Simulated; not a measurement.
GaN, element substitutions

Start from GaN in the rock salt structure (space group Fm-3m, No. 225).

```yaml
crystal:
  lattice:
    - [0.00000, 2.10973, 2.10973]
    - [2.10973, 0.00000, 2.10973]
    - [2.10973, 2.10973, 0.00000]
  atoms:
    - { symbol: Ga, position: [0.00000, 0.00000, 0.00000] }
    - { symbol: N, position: [0.50000, 0.50000, 0.50000] }
```

Each row replaces one element on all its sites; cell and atoms are relaxed.

Levels (PAW): PBEsol (420 eV, spin-orbit coupling left out); PBEsol+SOC (420 eV, with spin-orbit coupling).

Pressures by level, all at the geometries relaxed with PBEsol:

```
case      PBEsol  PBEsol+SOC
-------  -------  ----------
base     0.0 GPa     0.0 GPa
N → B    0.0 GPa     0.0 GPa
Ga → Cu  0.0 GPa     0.0 GPa
```

Single points use the geometry relaxed with PBEsol. Differences between runs with and without spin-orbit coupling are approximate. Whether these cells are dynamically stable was not tested. As relaxed here, GaB and CuN are hypothetical phases, not in the database extracts checked. The runs without spin-orbit coupling are not spin-polarised. This is not the structure that GaN has at room temperature and ambient pressure.
